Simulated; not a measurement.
The reference is MoSe2 in the 2H-MoS2 type structure (space group P6_3/mmc, No. 194; a = 3.277 Å, c = 12.732 Å; layered, stacked along the Cartesian z axis).

Perturbation: a free-standing slab of 1 layer (3 atoms, 3 a layer) is cut normal to the stacking axis, with 15 Å of vacuum and the in-plane cell relaxed.

Levels (PAW): PBE-D3(BJ) (420 eV, without spin-orbit coupling); r2SCAN (500 eV, scalar-relativistic without spin-orbit coupling); HSE06 (420 eV, without spin-orbit coupling); PBE+SOC (420 eV, noncollinear with spin-orbit coupling).

At the geometry relaxed with PBE-D3(BJ), these levels gave the following band gaps, in shuffled order: (a) 1.55 eV, (b) 1.45 eV, (c) 2.01 eV, (d) 1.65 eV.

Task: Match each gap to its level.

Result: (a) PBE-D3(BJ); (b) PBE+SOC; (c) HSE06; (d) r2SCAN.

Single points use the geometry relaxed with PBE-D3(BJ). HSE06 was sampled on its mesh, a few special points and the semilocal edge points, so its gap is an upper bound. Differences between runs with and without spin-orbit coupling are approximate. No phonon test of stability was made.
